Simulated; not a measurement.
**As: As → Ir**

The parent structure is As in the A7 type structure (space group R-3m, No. 166; a = 3.784 Å, c = 10.107 Å (hexagonal axes); layered).

Now apply this change: every As is replaced by Ir; the structure is relaxed again.

Method: plane-wave PAW DFT at the PBE-D3(BJ) level (unnamed code 420 eV), no spin-orbit coupling, earlier PAW set. Settings: 18×18×18 k-points, 0.05 eV Fermi–Dirac smearing, for the changed cell.

| quantity | base | changed | shift |
|---|---|---|---|
| volume per atom | 20.89 Å³ | 16.59 Å³ | -4.30 Å³ |
| density | 5.96 g/cm³ | 19.24 g/cm³ | +13.287 g/cm³ |
| space group | R-3m (No. 166) | Pm-3m (No. 221) | – |
| shortest interatomic distance | 2.535 Å | 2.550 Å | +0.015 Å |
| band gap | zero | zero | – |

Cost of the whole job for the changed cell (relaxation, final SCF and bands): very roughly 120 core-seconds.

Whether these cells are dynamically stable was not tested. As relaxed here, Ir is a hypothetical phase, not in the database extracts checked. All final runs are without spin polarisation. Ir has a high density of states at the Fermi level and may be magnetic at this level.
